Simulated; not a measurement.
Cell and atoms of amorphous Si21O42 on 3C silicon carbide (001): Atoms 1 to 64 are the crystal's; the lateral cell is the crystal's, and c was relaxed.

```
CELL_PARAMETERS angstrom
      8.76000     0.00000     0.00000
      0.00000     8.76000     0.00000
      0.00000     0.00000    22.73942
ATOMIC_POSITIONS crystal
  C  0.12172 0.12245 0.05908
  C  0.36595 0.37745 0.06355
  C  0.10847 0.62357 0.05952
  C  0.36512 0.87906 0.05933
  C  0.61923 0.12392 0.06373
  C  0.86635 0.36939 0.06401
  C  0.61125 0.62405 0.06387
  C  0.86475 0.86663 0.05996
  C  0.11334 0.37152 0.15860
  C  0.36413 0.12273 0.15773
  C  0.11616 0.87376 0.15749
  C  0.36253 0.62833 0.15804
  C  0.61548 0.37403 0.15872
  C  0.87186 0.11980 0.15743
  C  0.61452 0.87033 0.15808
  C  0.86444 0.62179 0.15874
  C  0.11938 0.12043 0.25771
  C  0.35809 0.37600 0.25146
  C  0.11573 0.62359 0.25419
  C  0.36712 0.87736 0.25539
  C  0.61806 0.11812 0.24880
  C  0.86077 0.37233 0.25711
  C  0.61834 0.61744 0.25872
  C  0.86587 0.87271 0.25215
  C  0.10906 0.37545 0.35472
  C  0.42308 0.17792 0.34689
  C  0.10644 0.85707 0.34888
  C  0.36546 0.62377 0.35313
  C  0.54952 0.30585 0.33909
  C  0.86527 0.12334 0.34701
  C  0.61243 0.87001 0.34707
  C  0.89246 0.64717 0.35328
  Si 0.99061 0.24798 0.01573
  Si 0.26688 0.02365 0.01050
  Si 0.94317 0.70382 0.01205
  Si 0.23934 0.49875 0.01559
  Si 0.50353 0.26131 0.01844
  Si 0.74009 0.99707 0.01571
  Si 0.49007 0.74851 0.01542
  Si 0.74307 0.50087 0.01950
  Si 0.99517 0.99411 0.10680
  Si 0.24037 0.24836 0.10989
  Si 0.98963 0.49610 0.11071
  Si 0.23683 0.75289 0.10701
  Si 0.49051 0.99803 0.11009
  Si 0.74377 0.24642 0.11184
  Si 0.48859 0.50146 0.11173
  Si 0.73854 0.74714 0.11061
  Si 0.99094 0.24550 0.20847
  Si 0.24088 0.99856 0.20657
  Si 0.99078 0.74836 0.20538
  Si 0.23726 0.50063 0.20444
  Si 0.48917 0.24768 0.20515
  Si 0.74342 0.99515 0.20351
  Si 0.49153 0.74780 0.20818
  Si 0.73976 0.49669 0.20781
  Si 0.98155 0.99617 0.30287
  Si 0.24379 0.25342 0.30399
  Si 0.98922 0.50011 0.30241
  Si 0.24627 0.74734 0.30070
  Si 0.50286 0.00237 0.30182
  Si 0.73128 0.23394 0.30273
  Si 0.48279 0.48852 0.30330
  Si 0.74641 0.75708 0.30414
  Si 0.94125 0.62435 0.54993
  Si 0.80047 0.56684 0.42203
  Si 0.93691 0.16067 0.69025
  Si 0.83863 0.95746 0.58190
  Si 0.19556 0.79420 0.78464
  Si 0.47152 0.39642 0.63448
  Si 0.02326 0.49817 0.74371
  Si 0.31067 0.99174 0.43662
  Si 0.39627 0.29502 0.75521
  Si 0.08362 0.86745 0.90463
  Si 0.67240 0.15901 0.81440
  Si 0.45777 0.96903 0.73992
  Si 0.60339 0.05394 0.62619
  Si 0.01887 0.08322 0.80585
  Si 0.23672 0.46350 0.53654
  Si 0.23155 0.50838 0.39545
  Si 0.10148 0.34129 0.82372
  Si 0.50974 0.74459 0.39616
  Si 0.95177 0.26110 0.39516
  Si 0.79099 0.46863 0.65390
  Si 0.09929 0.14858 0.51634
  O  0.80649 0.29352 0.67304
  O  0.36875 0.81619 0.76099
  O  0.02189 0.19887 0.45604
  O  0.88931 0.62290 0.48163
  O  0.86303 0.12629 0.76454
  O  0.62217 0.37999 0.98315
  O  0.09301 0.94200 0.76671
  O  0.98379 0.99749 0.86967
  O  0.89369 0.78399 0.58106
  O  0.39001 0.46893 0.57608
  O  0.38969 0.14759 0.98068
  O  0.16483 0.95218 0.39318
  O  0.60282 0.99600 0.78218
  O  0.12616 0.60533 0.55417
  O  0.18378 0.77156 0.85606
  O  0.62162 0.61714 0.42819
  O  0.15693 0.29992 0.55097
  O  0.41548 0.84043 0.44699
  O  0.61675 0.87091 0.98185
  O  0.96964 0.06417 0.55530
  O  0.13352 0.64486 0.75038
  O  0.57625 0.29523 0.77286
  O  0.50245 0.94829 0.66920
  O  0.88055 0.56923 0.70423
  O  0.86329 0.48937 0.58805
  O  0.97711 0.75154 0.94288
  O  0.34496 0.11768 0.74307
  O  0.11320 0.37483 0.98175
  O  0.36354 0.62447 0.98266
  O  0.24349 0.03710 0.50147
  O  0.61176 0.51243 0.64921
  O  0.65831 0.98365 0.56134
  O  0.36362 0.38815 0.69274
  O  0.28904 0.36442 0.80745
  O  0.81613 0.38216 0.41648
  O  0.86664 0.12147 0.98369
  O  0.39575 0.14345 0.40884
  O  0.02986 0.72708 0.37914
  O  0.79180 0.02134 0.65009
  O  0.19707 0.94761 0.95134
  O  0.26627 0.48346 0.46475
  O  0.53347 0.22320 0.61762
```

Calculation: PBE, scalar-relativistic without spin-orbit coupling (plane waves to 420 eV, PAW).

The film was packed at random, melted and quenched on the CHGNet potential while the crystal's atoms were held, annealed with the faces free, and all was then relaxed with DFT. O atoms were pushed apart under 1.9 Å during the dynamics, to hinder bonds among them. The hot cell started wider than the set density and was brought back towards it in steps. It is the lowest in DFT energy of 8 quenches. It is a model cell: composition and starting density were chosen by hand. No dispersion term was used.

Cut-offs for bonds: C-C 1.78 Å, C-Si 2.19 Å, C-O 1.70 Å, Si-Si 2.60 Å, Si-O 2.16 Å, O-O 1.58 Å. Two cations that share two anions don't count as bonded, nor two that share one unless they lie closer than C-C 1.63 Å, C-Si 2.00 Å, Si-Si 2.38 Å.

Which bonds join crystal and film, and how many per nm² of interface (two interfaces a cell)?

Si-O: 14 (9.1 per nm²), C-Si: 7 (4.6 per nm²), C-O: 4 (2.6 per nm²).

Give the coordination and bond lengths of the film's atoms.


The mean coordination of Si comes out as 3.76 (5 with 3, 16 with 4). The mean coordination of O is 2.05 (40 with 2, 2 with 3) and the mean Si-O bond is 1.655 Å (spread 0.073 Å). The mean Si-Si bond is 2.395 Å (spread 0.014 Å). The bond angle at Si is mean 108.9°, spread 7.8°. The bond angle at O is mean 133.6°, spread 16.8°.

How many Si atoms have 0, 1, 2, 3 and 4 or more oxygen neighbours?

0: 24, 1: 4, 2: 9, 3: 4, 4: 12.
